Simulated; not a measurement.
## The (111) surface of silicon, Ge on the surface atoms and those under them, Cl on every dangling bond (bottom of the slab: built like the top, H on every dangling bond, free)

These are PBE (plane waves to 420 eV, PAW) values and carry that method's errors.

Model: 10-atom slab, 14.0 Å thick at the start with caps and adatoms (thin: gaps and levels are the slab's own), 9x9x1 mesh, Fermi-Dirac 0.025 eV, dipole correction, 2 atoms held, the rest relaxed; start symmetry kept, larger cells not searched; no spin, no spin-orbit, no U. It is one candidate, not shown to be the stable structure of the face.

| Item | Result |
|---|---|
| gap of the slab on its k-mesh | 0.40 eV |
| highest filled level below the top vacuum level | 5.81 eV |
| energy released by relaxation | 0.061 eV |
| cost | around 50 core-seconds (rough) |
